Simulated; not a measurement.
Worked sum: reaction energy

We look at the reaction energy. Reaction: 2 Ga (Cmce) + 1/2 O2 (gas) → Ga2O (gas). The sign is products less reactants.

Setting: static, neutral cells (PAW) whose structures rest at the PBE level. The program runs with its default PAW set. Other levels take these structures. The lattices are those relaxed with PBE, so at other levels the solids can be strained, which adds to the spread. A dispersion term (D3(BJ), or D4 for r2SCAN) was computed beside these levels and is taken off wherever the name lacks it.

Total energies of the cells in eV, at zero smearing width. They compare only within one column; the weights balance every element.

| cell | atoms | weight | PBE | PBEsol |
|---|---|---|---|---|
| Ga (Cmce) | 4 | −1 | -15132.08234 | -14972.75439 |
| Ga2O (gas) | 3 | +2 | -8132.12697 | -8045.19140 |
| O2 (gas) | 2 | −1 | -1129.93688 | -1116.56354 |

PBE: − (-15132.08234) + 2 × (-8132.12697) − (-1129.93688) = -2.235 eV; dividing by 2 gives -1.12 eV.

PBEsol: − (-14972.75439) + 2 × (-8045.19140) − (-1116.56354) = -1.065 eV; dividing by 2 gives -0.53 eV.

What follows from the PBE value: Per mole of the reaction as written, -1.117 eV × 96.485 = -107.8 kJ.
